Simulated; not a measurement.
## SrTiO3: tensor shear ε_xy = +1.67 %

Consider SrTiO$_{3}$ in the cubic perovskite structure (space group Pm-3m, No. 221; a = 3.936 Å). Axes: x, y, z lie along the cube axes.

One thing is altered: tensor shear ε_xy = +1.67 % (engineering shear γ = 0.0334), atoms relaxed at fixed cell.

All numbers come from PBE, spin-orbit coupling left out. k-mesh 8×8×8 (Γ-centred); smearing 0.05 eV (Fermi–Dirac).

```csv
quantity,base,changed,shift
volume per atom,12.20 Å³,12.20 Å³,0.00 Å³
space group,Pm-3m (No. 221),Cmmm (No. 65),–
shortest interatomic distance,1.968 Å,1.968 Å,0.000 Å
energy relative to the base (free energy F),0 meV/atom,+4.7 meV/atom,+4.7 meV/atom
"pressure (mean of the normal stresses, compression positive)",0.1 kbar,0.9 kbar,+0.8 kbar
band gap (an upper bound: an edge found on the path is not a true extremum; the changed cell),1.84 eV,1.76 eV,-0.08 eV
"stress (xx, yy, zz, yz, xz, xy; compression positive)",–,"(0.10, 0.10, 0.07, 0.00, 0.00, -3.68) GPa",–
```

Cost of the whole job for the changed cell (relaxation, final SCF and bands): about 20 core-seconds (a rough figure).

The cells carry an imposed strain or load. Stability against distortions was not tested. All final runs are without spin polarisation. Many cubic perovskites are stable only at high temperature; tilts and polar distortions were not tested.
